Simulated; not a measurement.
Time series of an NVE run of composition Si15B, cell Si60B4, brought to this temperature after a much hotter stage [in the run: it was liquid; density 2.36 g/cm³]. Level of theory: PBE (plane waves, PAW). Free energies are counted from the first row's. On the run's last frame a denser k-mesh moved the forces by 0.094 eV/Å rms, the static pressure by 0.06 GPa and the free energy by 3 meV/atom, which is about how far such values are converged.

| t (fs) | F − F0 (eV) | E_kin (eV) | P (GPa) |
|---|---|---|---|
| 0.0 | 0.000 | 18.764 | 0.11 |
| 120.0 | 1.790 | 16.980 | 0.08 |
| 240.0 | -0.858 | 19.624 | -0.28 |
| 360.0 | 0.313 | 18.455 | -0.79 |
| 480.0 | 0.070 | 18.699 | -0.66 |
| 600.0 | 0.506 | 18.257 | -0.78 |
| 720.0 | 0.990 | 17.783 | -1.91 |
| 840.0 | -1.221 | 19.987 | 0.35 |
| 960.0 | 0.375 | 18.398 | -0.91 |
| 1080.0 | 0.599 | 18.165 | 2.35 |
| 1200.0 | -1.570 | 20.334 | -1.56 |
| 1320.0 | 2.090 | 16.682 | 0.47 |
| 1440.0 | 1.879 | 16.888 | -0.06 |
| 1560.0 | -0.047 | 18.820 | -0.87 |
| 1680.0 | 1.700 | 17.058 | 2.02 |
| 1800.0 | 0.827 | 17.938 | -0.67 |
| 1920.0 | 0.073 | 18.694 | -1.06 |
| 2040.0 | 0.236 | 18.531 | 0.28 |
| 2160.0 | -0.843 | 19.607 | -0.68 |
| 2280.0 | 0.979 | 17.787 | -0.77 |
| 2400.0 | 0.868 | 17.902 | -0.57 |
| 2520.0 | 2.099 | 16.671 | -0.80 |
| 2640.0 | -0.063 | 18.830 | -0.28 |
| 2760.0 | -0.087 | 18.854 | -0.01 |
| 2880.0 | -1.860 | 20.616 | -0.70 |
| 3000.0 | -0.059 | 18.823 | -1.77 |
| 3120.0 | 2.973 | 15.792 | 0.88 |
| 3240.0 | 0.527 | 18.238 | -0.31 |
| 3360.0 | -0.397 | 19.158 | -0.03 |
| 3480.0 | 0.826 | 17.944 | -1.63 |
| 3600.0 | 1.518 | 17.252 | -0.57 |
| 3720.0 | -0.918 | 19.677 | 0.08 |
| 3840.0 | -0.634 | 19.396 | 0.00 |
| 3960.0 | -2.033 | 20.797 | -2.05 |
| 4080.0 | 1.249 | 17.518 | 0.26 |
| 4200.0 | 0.168 | 18.594 | 0.09 |
| 4320.0 | 0.134 | 18.630 | -2.00 |
| 4440.0 | -1.204 | 19.966 | -1.91 |
| 4560.0 | 0.701 | 18.061 | 0.86 |
| 4680.0 | -0.402 | 19.166 | 1.23 |
| 4800.0 | 1.258 | 17.508 | -1.54 |
| 4920.0 | 0.775 | 17.989 | 1.42 |
| 5040.0 | -1.675 | 20.439 | -0.75 |
| 5160.0 | 0.444 | 18.322 | 0.67 |
| 5280.0 | 0.384 | 18.387 | -0.96 |
| 5400.0 | 3.287 | 15.484 | -0.58 |
| 5520.0 | -0.472 | 19.240 | 0.61 |
| 5640.0 | -0.016 | 18.782 | 0.59 |
| 5760.0 | -1.158 | 19.919 | 1.36 |
| 5880.0 | -0.864 | 19.632 | 0.40 |
| 6000.0 | 0.240 | 18.529 | -0.78 |

### Question
Estimate the mean temperature and pressure of the run and judge its energy conservation.

### Answer
With 3N − 3 = 189 degrees of freedom, T = 2⟨E_kin⟩/((3N − 3)k_B) = 2284 ± 15 K over all steps; mean pressure -0.17 ± 0.09 GPa; F + E_kin drifts by 0.00 meV/atom per ps, negligible against the kinetic energy.
